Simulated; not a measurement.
A 63-atom cell of C vacancy + O on the C site in rock-salt TiC, charge 0, off equilibrium (a step of a relaxation). Level of theory: PBE, PAW (plane waves to 420 eV). 4×4×4 shifted k-points, no spin polarisation. The relaxation began from host sites. No random moves were made, so the site's symmetry is held.

```
63
Lattice="8.666 0.000 0.000 0.000 8.666 0.000 0.000 0.000 8.666" Properties=species:S:1:pos:R:3 pbc="T T T"
Ti     0.000    -0.029    -0.104
Ti     0.000     2.270     2.195
Ti     2.274    -0.004     2.170
Ti     2.202     2.166     0.000
O      0.000     2.170    -0.004
C      2.152     0.010     0.009
C      2.152     2.158     2.157
Ti     0.000    -0.003     4.445
Ti     0.000     2.173     6.460
Ti     2.173     0.000     6.501
Ti     2.164     2.161     4.328
C      0.000     0.009     6.510
C      0.000     2.158     4.322
C      2.159    -0.001     4.329
C      2.160     2.168     6.504
Ti     0.000     4.372    -0.007
Ti     0.000     6.388     2.170
Ti     2.173     4.332     2.166
Ti     2.164     6.505     0.005
C      0.000     4.323     2.158
C      0.000     6.511     0.009
C      2.160     4.329    -0.002
C      2.159     6.503     2.167
Ti     0.000     4.330     4.335
Ti     0.000     6.497     6.503
Ti     2.167     4.335     6.497
Ti     2.163     6.501     4.331
C      0.000     4.329     6.504
C      0.000     6.502     4.330
C      2.166     4.331     4.332
C      2.166     6.500     6.502
Ti     4.333     0.001    -0.003
Ti     4.333     2.169     2.165
Ti     6.392    -0.004     2.170
Ti     6.464     2.166     0.000
C      4.333     0.000     2.167
C      4.333     2.168    -0.002
C      6.514     0.010     0.009
C      6.514     2.158     2.157
Ti     4.333    -0.002     4.338
Ti     4.333     2.167     6.498
Ti     6.493     0.000     6.501
Ti     6.502     2.161     4.328
C      4.333     0.002     6.502
C      4.333     2.165     4.331
C      6.507    -0.001     4.329
C      6.506     2.168     6.504
Ti     4.333     4.335    -0.001
Ti     4.333     6.495     2.168
Ti     6.493     4.332     2.166
Ti     6.502     6.505     0.005
C      4.333     4.331     2.164
C      4.333     6.501     0.001
C      6.506     4.329    -0.002
C      6.507     6.503     2.167
Ti     4.333     4.332     4.332
Ti     4.333     6.501     6.501
Ti     6.499     4.335     6.497
Ti     6.503     6.501     4.331
C      4.333     4.333     6.500
C      4.333     6.498     4.335
C      6.500     4.331     4.332
C      6.500     6.500     6.502
```

Task: Which atoms (counted from 1) feel the largest forces, and how much energy is released by the end of this relaxation?

Result: 
```tsv
atom	Fx	Fy	Fz	size (eV/Å)
Ti8	0.00	-0.10	-0.59	0.59
Ti17	0.00	0.59	0.10	0.59
```
Relaxation lowers the energy by 0.070 eV.
